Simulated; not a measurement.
# What biaxial strain +0.54 %, plane normal [001], relaxed out of plane does to P

Take P (space group Cmce, No. 64; a = 3.3229 Å, b = 10.1860 Å, c = 4.1579 Å; layered, stacked along the Cartesian y axis; relaxed with 0.1 eV smearing) as the base. Axes: x, y, z lie along a, b, c of the conventional cell.

Now apply this change: biaxial strain +0.54 %, plane normal [001], relaxed out of plane (Cartesian); in-plane vectors clamped, the third vector and the atoms free.

Computed with PBE-D3(BJ), PAW, 420 eV (no SOC), earlier PAW set. k-mesh 18×18×14 (Γ-centred); smearing 0.1 eV (Fermi–Dirac).

```tsv
quantity	base	changed	shift
volume per atom	17.59 Å³	17.68 Å³	+0.085 Å³
space group	Cmce (No. 64)	Cmce (No. 64)	–
pressure (mean of the normal stresses, compression positive)	0.0 GPa	-0.4 GPa	-0.4 GPa
band gap	zero	zero	–
out-of-plane strain	–	-0.60 %	–
mean in-plane stress (compression positive)	–	-0.6 GPa	–
```

Whether these cells are dynamically stable was not tested. A zero or small gap of P can be the functional's error rather than a property of the material.
